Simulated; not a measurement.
A computed series for BaBrF: response to strain

Start from BaBrF in the PbFCl type structure (space group P4/nmm, No. 129; a = 4.493 Å, c = 7.495 Å; a model cell). Axes: x, y, z lie along a, b, c of the conventional cell.

Strains are applied to the cell and any free atomic positions relax; under biaxial strain the out-of-plane vector relaxes too; under stress the whole cell relaxes.

Level of theory: plane-wave PAW DFT at the PBE-D3(BJ) level (unnamed code 420 eV), without spin-orbit coupling.

Notes on the quantities. pressure: mean of the normal stresses, compression positive; energy relative to the base: free energy F.

```tsv
change	pressure	energy relative to the base	band gap	electron mass	volume per atom
base	0.0 kbar	0 meV/atom	4.81 eV	0.95 mₑ along c, 0.44 mₑ across (at Γ)	25.22 Å³
biaxial strain −0.27 %, plane normal [001], relaxed out of plane	1.0 kbar	–	4.80 eV	0.95 mₑ out of plane, 0.44 mₑ in plane (at Γ)	25.16 Å³
isotropic strain −2.11 %	30.4 kbar	+14 meV/atom	4.69 eV	0.91 mₑ along c, 0.41 mₑ across (at Γ)	23.65 Å³
uniaxial strain ε_xx = +2.74 %	-10.3 kbar	+3.7 meV/atom	4.84 eV	0.46 mₑ along x, 0.43 mₑ along y, 0.96 mₑ along z (at Γ)	25.91 Å³
uniaxial strain ε_xx = +3.67 %	-13.4 kbar	+6.5 meV/atom	4.85 eV	0.47 mₑ along x, 0.43 mₑ along y, 0.97 mₑ along z (at Γ)	26.14 Å³
tensor shear ε_xz = +2.84 %	1.0 kbar	+5.0 meV/atom	4.72 eV	0.95 mₑ along z, 0.44 mₑ across (at Γ)	25.20 Å³
uniaxial stress, 5 GPa compression along x	–	+38 meV/atom	4.33 eV	0.37 mₑ along x, 0.53 mₑ along y, 1.1 mₑ along z (at Γ)	24.42 Å³
```

Masses are band curvatures over ±0.01 Å⁻¹ around the edge. Beyond what the load breaks, stability against distortions was not tested.
